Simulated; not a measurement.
Consider SnO2 (space group P4_2/nmc, No. 137; a = 3.558 Å, c = 5.403 Å; a hypothetical phase, not in the database extracts checked; a tetragonally distorted fluorite, as in tetragonal ZrO2).

Levels (PAW): PBEsol (420 eV, without spin-orbit coupling); r2SCAN (500 eV, spin-orbit coupling left out); HSE06 (420 eV, no spin-orbit coupling).

One geometry, relaxed with PBEsol, under each level:

```csv
level,band gap,lowest conduction level above the VBM at special points,pressure
PBEsol,0.93 eV,Γ 0.93 eV; Z 3.50 eV; X 4.53 eV; R 4.82 eV,0.1 kbar
r2SCAN,1.57 eV,Γ 1.57 eV; Z 4.14 eV; X 5.24 eV; R 5.52 eV,-15.9 kbar
HSE06,2.47 eV,Γ 2.47 eV; Z 5.14 eV; X 6.31 eV,–
```

Single points use the geometry relaxed with PBEsol. Their cutoffs differ, which shifts pressures a little. HSE06 was sampled on its mesh, a few special points and the semilocal edge points, so its gap is an upper bound. Stability against distortions was not tested. No dispersion term is included in the PBEsol runs.
